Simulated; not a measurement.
```xyz
120
Lattice="25.998 0.000 0.000 12.999 15.320 -1.532 0.000 0.000 3.064" Properties=species:S:1:pos:R:3 pbc="T T T"
Ti    -0.006    -0.016     0.183
C      2.156    -0.019     0.251
Ti     2.151     1.490     1.763
C     25.993     1.508     1.678
Ti     4.326    -0.027     0.384
C      6.507    -0.023     0.546
Ti     6.509     1.472     2.083
C      4.327     1.482     1.904
Ti     4.321     2.951     0.354
C      6.507     2.971     0.580
Ti     6.514     4.465     2.134
C      4.332     4.501     1.833
Ti     8.683    -0.020     0.675
C     10.839    -0.011     0.750
Ti    10.841     1.506     2.309
C      8.679     1.500     2.238
Ti     8.687     2.993     0.751
C     10.837     3.031     0.849
Ti    10.837     4.566     2.490
C      8.666     4.550     2.408
Ti     8.659     6.034     0.984
C     10.828     6.094     1.099
Ti    10.831     7.680    -0.179
C      8.654     7.738    -0.064
Ti     8.688     9.256    -1.443
C     10.834     9.205    -1.571
Ti    10.844    10.754     0.086
C     34.677    10.775     0.166
Ti    12.993    -0.013     0.745
C     15.155    -0.017     0.678
Ti    15.150     1.493     2.231
C     12.994     1.511     2.315
Ti    12.991     3.024     0.840
C     15.155     3.004     0.760
Ti    15.146     4.522     2.369
C     13.000     4.573     2.497
Ti    13.003     6.099     1.105
C     15.181     6.040     0.989
Ti    15.175     7.746    -0.056
C     13.006     7.685    -0.172
Ti    12.997     9.213    -1.563
C     15.169     9.228    -1.481
Ti    15.147    10.786     0.177
C     12.997    10.747     0.078
Ti    12.993    12.273    -1.382
C     15.156    12.279    -1.311
Ti    15.152    13.798     0.252
C     12.995    13.790     0.177
Ti    17.325    -0.025     0.544
C     19.507    -0.024     0.383
Ti    19.508     1.471     1.911
C     17.327     1.483     2.090
Ti    17.321     2.952     0.578
C     19.507     2.969     0.353
Ti    19.513     4.462     1.867
C     17.333     4.503     2.170
Ti    17.336     5.898     0.663
C     19.495     5.942     0.261
Ti    19.499     7.883     0.650
C     17.341     7.835     0.249
Ti    17.321     9.314    -1.206
C     19.502     9.277    -0.904
Ti    19.513    10.828     0.574
C     17.327    10.808     0.348
Ti    17.325    12.307    -1.155
C     19.508    12.297    -0.976
Ti    19.509    13.805     0.543
C     17.327    13.801     0.382
Ti    21.682    -0.022     0.253
C     23.838    -0.014     0.178
Ti    23.840     1.503     1.684
C     21.678     1.498     1.755
Ti    21.687     2.989     0.180
C     23.837     3.029     0.080
Ti    23.837     4.563     1.505
C     21.666     4.548     1.590
Ti    21.659     6.027    -0.046
C     23.828     6.092    -0.168
Ti    23.830     7.682     1.102
C     21.654     7.743     0.981
Ti    21.688     9.260    -0.703
C     23.833     9.207    -0.571
Ti    23.843    10.757     0.837
C     21.679    10.777     0.756
Ti    21.684    12.289    -0.835
C     23.839    12.270    -0.751
Ti    23.840    13.795     0.744
C     21.679    13.798     0.677
Ti    25.989     3.021     0.090
C     28.154     3.001     0.171
Ti    28.144     4.518     1.630
C     25.999     4.571     1.498
Ti    26.003     6.097    -0.175
C     28.178     6.035    -0.053
Ti    28.173     7.752     0.971
C     26.005     7.687     1.094
Ti    25.995     9.216    -0.579
C     28.167     9.231    -0.664
Ti    28.146    10.790     0.746
C     25.996    10.750     0.846
Ti    25.992    12.276    -0.757
C     28.154    12.281    -0.829
Ti    28.151    13.801     0.673
C     25.994    13.793     0.748
Ti    30.333     5.895     0.278
C      6.493     5.944     0.680
Ti     6.498     7.880     0.262
C     30.338     7.838     0.663
Ti    30.320     9.317    -0.942
C     32.500     9.275    -1.246
Ti    32.512    10.826     0.347
C     30.326    10.809     0.573
Ti    30.325    12.308    -0.986
C     32.506    12.296    -1.165
Ti    32.508    13.804     0.382
C     30.326    13.802     0.543
Ti    34.683    12.286    -1.305
C     10.840    12.268    -1.388
Ti    36.840    13.791     0.181
C     34.678    13.796     0.248
```

Relaxed with PBE.

Q: Which line defects does this cell hold, and where do they run?

A: TiC (rock salt), {110} screw dipole: two lines along the third cell vector, Burgers vector (0.00, 0.00, 3.06) Å and its opposite, glide plane {110}, near (x, y) = (19, 7) Å and (31, 7) Å.
